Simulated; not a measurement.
A thermal frame of KZnF3 (cubic perovskite), cell K8Zn8F24, begun in the crystal structure [in the run: it stayed crystalline]. Computed with PBE (plane waves, PAW).

| Quantity | Value |
|---|---|
| plane-wave cutoff | 420 eV |
| k-points | Γ only |
| spin | not polarised; no spin-orbit coupling |

A check of the k-sampling: on the last frame of the same run a denser mesh moved the PBE forces by 0.008 eV/Å rms, the static pressure by 0.02 GPa and the free energy by -1 meV/atom.

```xyz
40
Lattice="8.6488 0.0000 0.0000 0.0000 8.6488 0.0000 0.0000 0.0000 8.6488" Properties=species:S:1:pos:R:3:forces:R:3 pbc="T T T"
F     2.4473   -0.1644    2.0877  -0.308  -0.354   0.145
F    -0.1273    1.2558    2.3035   0.608   0.100  -0.469
F     2.0553    1.8551   -0.1156   0.342   0.021  -0.517
K    -0.3845   -0.4572   -0.3995   1.264   0.345   0.550
Zn    1.9095    1.7779    2.4353  -0.413  -0.645  -3.971
F     2.3419   -0.0832    6.1169   0.115  -0.412   0.060
F     0.0434    1.4805    6.3663  -0.127   0.063  -0.274
F     2.0727    1.9097    4.1716   0.527   0.306   2.684
K    -0.0031   -0.4040    4.5251   0.146   0.058  -0.693
Zn    2.1214    1.8686    6.2755  -0.250  -0.684   1.019
F     1.7289    3.7692    1.9556   0.624   0.362   0.510
F    -0.3312    6.0016    2.1478   1.230   0.430  -0.601
F     2.4127    6.0105   -0.3399  -0.318   0.104   0.458
K     0.6198    3.9792   -0.2189  -0.787  -0.049  -0.139
Zn    2.2317    6.0696    1.9323  -3.226   0.036   0.462
F     1.8344    3.7948    6.2062   1.049   0.116   0.096
F     0.2680    6.0445    6.1944  -0.474   0.733   0.802
F     1.8871    6.1078    4.1792   0.628   0.044  -0.616
K    -0.0341    3.9517    4.5745  -0.225   0.225  -0.654
Zn    2.2339    6.1812    6.2018   0.031   0.180   0.153
F     6.2684   -0.6458    2.5092  -0.138   0.044  -0.489
F     4.6833    1.6041    1.6688   0.795   0.603   0.500
F     6.8234    1.4672   -0.1926  -0.500   0.468   0.684
K     4.4925   -0.4550    0.1747  -0.565   0.456  -0.196
Zn    6.7367    1.9792    1.9855  -0.805  -0.334   0.242
F     6.4457   -0.2908    6.2920  -0.152   2.112  -0.288
F     4.6455    2.0368    6.2550  -0.170   0.031   0.136
F     6.7887    2.0570    4.0339  -0.546  -0.125   0.850
K     4.4835   -0.4670    4.2279  -0.467   0.439   0.058
Zn    6.6411    1.9518    6.4117   0.202  -0.995  -0.045
F     6.7030    4.0037    2.2143  -0.846   0.512  -0.682
F     3.9757    6.0717    2.0399   3.234  -0.298   0.171
F     6.4162    6.5362   -0.3538  -0.120  -0.658   0.196
K     4.5169    3.6083    0.1341  -0.176  -0.036  -0.185
Zn    6.4323    6.2224    1.9898   0.766  -1.140   0.251
F     7.0757    3.7120    6.8585  -0.365   1.179  -0.182
F     4.2335    6.2231    6.1498  -0.012  -0.104  -0.064
F     6.7467    6.0510    4.4964  -0.542  -0.284  -0.141
K     4.6190    4.0878    4.7580   0.071  -0.161  -0.508
Zn    6.6094    6.5776    6.2840  -0.101  -2.687   0.685
```

At which temperature was this frame sampled?
A) 200 K
B) 590 K
C) 350 K
D) 1000 K

D, 1000 K. The rms force component is 0.83 eV/Å.
